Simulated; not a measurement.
**Unnamed-code run on C (P6_3/mmc, 4 atoms in the cell): self-consistent single point**

Method: PBE, PAW files (plane waves; the unnamed code).

The input file:

Unnamed-code input:
```yaml
# C
crystal:
  lattice:
    - [2.42065800, 0.00000000, 0.00000000]
    - [-1.21032900, 2.09635200, 0.00000000]
    - [0.00000000, 0.00000000, 7.65559200]
  atoms:
    - { symbol: C, position: [0.00000000, 0.00000000, 0.25000000] }
    - { symbol: C, position: [0.00000000, 0.00000000, 0.75000000] }
    - { symbol: C, position: [0.33333300, 0.66666700, 0.25000000] }
    - { symbol: C, position: [0.66666700, 0.33333300, 0.75000000] }
basis:
  ecutwfc: 420.0
kpoints:
  mp_grid: { grid: [15, 15, 5] }
hamiltonian:
  xc: pbe
  pseudopotentials: { paw: { folder: ./paw }, kind: paw }
scf:
  occupations: { method: cold, width: 0.1 }
output:
  forces: true
  eigenvalues: true
  stress: true
```

Output, abridged:

```
WARN the atoms were moved onto the symmetric positions of the space group found under crystal.symmetry.tolerance 1.0e-5 (fractional …
Pseudopotentials: kind: paw
Pseudopotential: C, paw, valence charge 4
Crystal: 4 atoms, lattice volume = 38.849 Å³
Basis set: ecut = 420 eV, 739 PW (Γ), exchange–correlation on 36×36×108 points (8 copies of the dense FFT grid, shifted against one another)
Bands: 12, of which v1, the nominal top of the filled ones, is band 8 counted from 1 (7 counted from 0)
Symmetry: 24 space group operations
Space group: P63/mmc (ITA 194), of the structure as read, at distance tolerance 3.4e-5 Å
k-points: 81 of 1125
Initial density: superposition of atomic densities (chi_scale 0.1, normalization cell)
Initial wavefunctions: pseudopotential atomic-orbital guess
Eigensolver: davidson
Functional: x = pbe(κ = 0.804, μ = 0.2195149727645171), c = pbe(β = 0.06672455060314922)
SCF iter   1: F=—  HF=-1006.303386 eV  |F-HF|=—  |Δ(HF+E_count)|=         —  Δρ=1.31e-1  dr2=6.03e0  ethr=3.10e-3  ⟨swp⟩=5.4  Hψ=5738  notcnv=0
all-band conjugate gradients solve this SCF's bands
preconditioner: auto → none
SCF iter   2: F=—  HF=-1004.821466 eV  |F-HF|=—  |Δ(HF+E_count)|=    1.48e0  S|Δr|=    0.00e0  Δρ=7.69e-2  dr2=2.59e0  ethr=3.10e-3  ⟨swp⟩=2.8  Hψ=2567  notcnv=0
SCF iter   3: F=—  HF=-1003.654340 eV  |F-HF|=—  |Δ(HF+E_count)|=    1.17e0  S|Δr|=    0.00e0  Δρ=8.18e-3  dr2=1.44e-2  ethr=3.10e-3  ⟨swp⟩=3.7  Hψ=2956  notcnv=0
SCF iter   4: F=—  HF=-1003.665578 eV  |F-HF|=—  |Δ(HF+E_count)|=   1.12e-2  S|Δr|=    0.00e0  Δρ=9.38e-4  dr2=2.40e-4  ethr=8.97e-5  ⟨swp⟩=2.3  Hψ=2104  notcnv=0
SCF iter   5: F=—  HF=-1003.665869 eV  |F-HF|=—  |Δ(HF+E_count)|=   2.91e-4  S|Δr|=    0.00e0  Δρ=1.21e-4  dr2=3.97e-6  ethr=1.50e-6  ⟨swp⟩=2.2  Hψ=1509  notcnv=0
SCF iter   6: F=—  HF=-1003.665824 eV  |F-HF|=—  |Δ(HF+E_count)|=   4.50e-5  S|Δr|=    0.00e0  Δρ=2.10e-5  dr2=1.00e-7  ethr=2.48e-8  ⟨swp⟩=2.2  Hψ=1589  notcnv=0
SCF iter   7: F=-1003.665824 eV  HF=-1003.665824 eV  |F-HF|=1.12e-9  |Δ(HF+E_count)|=   1.56e-8  S|Δr|=    0.00e0  Δρ=4.30e-6  dr2=4.42e-9  ethr=6.25e-10  ⟨swp⟩=7.2  Hψ=5760  notcnv=0
SCF 1 converged in 7 iterations: F = -1003.665824 eV  dr2 = 4.42e-9
SCF converged after 7 iterations
Stability not checked (fill_not_monotonic)
Free energy (F): -1003.665824 eV
Harris-Foulkes:  -1003.665824 eV  (|F-HF|=1.12e-9)
Internal energy: -1003.665291 eV  (E = F + TS)
E sigma→0 (E₀):  -1003.665646 eV
Entropy (-TS):   -0.000533 eV (-0.133 meV/atom)
Fermi energy:    6.027814 eV
--- Per-component energies (eV) ---
  E_band       = -53.405866
  E_kinetic    = 360.490487
  E_local      = -758.542525  (includes V_loc(G=0)·N_el)
  E_nonlocal   = 94.953865
  E_hartree    = 257.610648
  E_xc         = -189.440574
  E_vxc        = -233.375325  (∫ρ·V_xc dr)
  E_paw        = -401.072700  (= ΣΔE_a)
  E_vpaw       = -32.155224  (= ΣTr[D̂ρ^β])
  E_aug_tail   = 0.000064  (compensation charges beyond the density's cutoff)
  E_ewald      = -367.664557
  E_smearing   = -0.000533  (= −TS)
  E_closure    = -0.000000  (closes the sum)
  Σ components = -1003.665824   (vs F -1003.665824, Δ=0.00e0)
--- Forces (eV/Å), atoms counted from 1 ---
  atom   1  C      0.00000000    -0.00000000     0.00000000
   [... zero for the other atoms too ...]
  max |Σ_I F_I| component: 2.59e-16 eV/Å
--- Stress (GPa, compression-positive) ---
       22.030724       0.000000       0.000000
        0.000000      22.030724       0.000000
        0.000000       0.000000       0.549281
  P = ⅓ Tr σ = 14.8702 GPa (148.702 kbar)
  The stress holds the Pulay correction. Without it, at fixed plane waves, as pw.x and ABINIT print it: P = 14.5679 GPa
--- Band table (eV; the first three rows and the last of 81) ---
  k-point 0: bands = ["-13.9994", "-13.9029", "-2.4259", "-1.5014", "3.0071", "3.0071", "3.0110", "3.0110", "9.2832", "13.7220", "14.7214", "14.7214"]
  k-point 1: bands = ["-13.9904", "-13.9123", "-2.3468", "-1.6011", "3.0075", "3.0075", "3.0107", "3.0107", "9.5906", "13.0244", "14.7228", "14.7228"]
  k-point 2: bands = ["-13.9666", "-13.9368", "-2.1323", "-1.8487", "3.0089", "3.0089", "3.0100", "3.0100", "10.4491", "11.6924", "14.7263", "14.7263"]
  k-point 80: bands = ["-6.7533", "-6.7442", "-6.7442", "-6.7366", "-4.9577", "-4.9577", "5.9302", "6.0191", "6.0191", "6.1038", "16.4609", "16.4609"]
```

The run converged in 7 iterations.

The starting cell comes from a database of computed structures (which also holds hypothetical and non-ambient phases and stackings), without a prior relaxation at this level. Its lattice was rescaled by a random factor within 2.5 % of one. With a pressure of about 15 GPa the cell is away from its equilibrium volume at this level. The unnamed code's pressure includes its estimate of the finite-basis (Pulay) stress.
